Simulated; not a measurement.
BBi (model structure, from the wurtzite type, P6₃mc, No. 186), treated with G0W0@PBEsol (hard PAW, contour deformation).

The same calculation (at the PBEsol cell, 20.215 Å³/atom) with different numerical settings; throughout: k mesh 3×3×2:

```
run  response cutoff (eV)  empty bands  quasiparticle gap on the mesh (eV)  quasiparticle gap at Γ (eV)   rough time
---  --------------------  -----------  ----------------------------------  ---------------------------  -----------
1                     100          337                               0.365                        0.365   100 core-s
2                     150          620                               0.379                        0.379   7 core-min
3                     250         1333                               0.370                        0.370  40 core-min
4                     300         1753                               0.372                        0.372  90 core-min
```

In the column quasiparticle gap on the mesh (eV) the first row differs from the last by -0.007 and the next to last by -0.002.

The last row is no converged limit: the k mesh is coarse and stays fixed. The PBEsol gap at Γ is only 0.008 eV, so screening, and with it the quasiparticle gap, can depend on the mesh far more than on the response cutoff.

Spin–orbit coupling is not included; it is strong in Bi and can change a gap this small greatly or close it.

Note: filled d or f shells below the valence bands can shift G0W0 gaps through exchange with them, which wasn't tested here.

A model structure was made by putting elements into a prototype or built by hand; it is no filed structure, need not be a known phase, and can be a saddle point held by its symmetry.
